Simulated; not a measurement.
# Short convergence ladders for the (001) slab of FeNiPt6 (cut from a parent of space group no. 123; 8 atoms in the cell)

```xyz
8
Lattice="3.8583 0.0000 0.0000 0.0000 3.8583 0.0000 0.0000 0.0000 19.7661" Properties=species:S:1:pos:R:3 pbc="T T T"
Fe     0.0000     0.0000    12.7661
Ni     0.0000     0.0000     8.9284
Pt     1.9292     1.9292    12.7661
Pt     1.9292     1.9292     8.9284
Pt     1.9292     0.0000     7.0000
Pt     1.9292     0.0000    10.8569
Pt     0.0000     1.9292     7.0000
Pt     0.0000     1.9292    10.8569
```
Moments meant for the start (each program seeds them in its own way; μB, in the order of the atoms Fe Ni Pt Pt Pt Pt Pt Pt): 4.0 2.0 0.0 0.0 0.0 0.0 0.0 0.0.

Base method: LDA (PW92), default PAW files made with PBE (plane waves).

Base settings: basis.ecutwfc = 420 eV; kpoints.mp_grid.grid = 5 5 1; hamiltonian.xc = lda; hamiltonian.pseudopotentials = {kind: paw} (the program's default PAW files); magnetization.spin_polarized = true; scf.occupations.method = gaussian; scf.occupations.width = 0.1 eV.

The count of work is k-points × plane waves × bands × iterations; it is no time. Core times come from one kind of shared machine, to one figure; runs under 30 s give none.

**The vacuum**

The mesh stays at the base's, so the ladder's end is converged at best in this setting alone.

Only quantities that move along the ladder and can be compared are tabulated.

These are the values that this program gave, and no reference: magnetic slabs can end in a higher state.

| vacuum between outermost atoms (Å) | free energy less the last step's (meV/atom) | largest difference of a force vector from the last step's (eV/Å) | net moment (μB/atom) | count of work / last | core time / last (rough) |
|---|---|---|---|---|---|
| 3.0 | -228.68 | 1.501 | 0.371 | 0.19 | 0.1 |
| 4.0 | -58.80 | 0.377 | 0.678 | 0.27 | 0.2 |
| 5.0 | -15.26 | 0.083 | 0.675 | 0.45 | 0.2 |
| 7.0 | -1.29 | 0.004 | 0.672 | 0.29 | 0.2 |
| 10.0 | -0.18 | 0.003 | 0.672 | 0.36 | 0.2 |
| 14.0 | -0.07 | 0.001 | 0.672 | 0.59 | 0.4 |
| 20.0 | -0.02 | 0.001 | 0.672 | 0.86 | 0.5 |
| 30.0 | 0.00 | 0.000 | 0.672 | 1.0 | 1 |

Smallest vacuum between outermost atoms (Å) that holds the free energy within 1 meV/atom of the last step, with all finer ones: 10.0, at 0.36 of the last step's count of work and about 0.2 of the last step's time; the step before is off by 1.3 meV/atom.

Smallest vacuum between outermost atoms (Å) that holds the forces within 0.02 eV/Å of the last step, with all finer ones: 7.0, at 0.29 of the last step's count of work and about 0.2 of the last step's time; the step before is off by 0.083 eV/Å.

Smallest vacuum between outermost atoms (Å) that holds the net moment within 0.02 μB/atom of the last step, with all finer ones: 4.0, at 0.27 of the last step's count of work and about 0.2 of the last step's time; the step before is off by 0.30 μB/atom. That step, at 3.0 Å, may have ended in another magnetic state, so its differences may not come from the vacuum alone.

**The k-point mesh**

Only quantities that move along the ladder and can be compared are tabulated.

These are the values that this program gave, and no reference: magnetic slabs can end in a higher state.

The 2 2 1 and 4 4 1 runs have far smaller net moments than the finer meshes and evidently ended in another magnetic state, so their differences in energy and force mix the change of state with the error of the mesh.

| kpoints.mp_grid.grid | free energy less the last step's (meV/atom) | largest difference of a force vector from the last step's (eV/Å) | net moment (μB/atom) | count of work / last | core time / last (rough) |
|---|---|---|---|---|---|
| 2 2 1 | 8.28 | 0.479 | 0.173 | 0.36 | 0.2 |
| 4 4 1 | 21.60 | 0.175 | 0.239 | 0.51 | 0.4 |
| 5 5 1 | -3.44 | 0.065 | 0.672 | 0.45 | 0.4 |
| 7 7 1 | -1.48 | 0.042 | 0.613 | 0.56 | 0.5 |
| 9 9 1 | 0.00 | 0.000 | 0.624 | 1.0 | 1 |

Coarsest kpoints.mp_grid.grid that holds the forces within 0.02 eV/Å: not settled: the last two steps still differ by 0.042 eV/Å, over half the tolerance, so the ladder does not show it.

State of the free energy at the end of the ladder: still drifting one way, by 3.4 meV/atom over the last two steps, so the last step is no safe reference.

Coarsest kpoints.mp_grid.grid that holds the net moment within 0.02 μB/atom: not settled: the last two steps still differ by 0.010 μB/atom, over half the tolerance, so the ladder does not show it.

On the base run: the starting cell comes from a database of computed structures (which also holds hypothetical and non-ambient phases and stackings), without a prior relaxation at this level. The slab is cut from that crystal, and its faces are unrelaxed. Its lattice was rescaled by up to half a per cent. The magnetic order is the one reached from the typed start; others were not searched systematically. The two faces of this cut differ, and no dipole correction was used.

Left out of this page: 1 run of the series with a known weakness of the program.

Keys are those of the program.
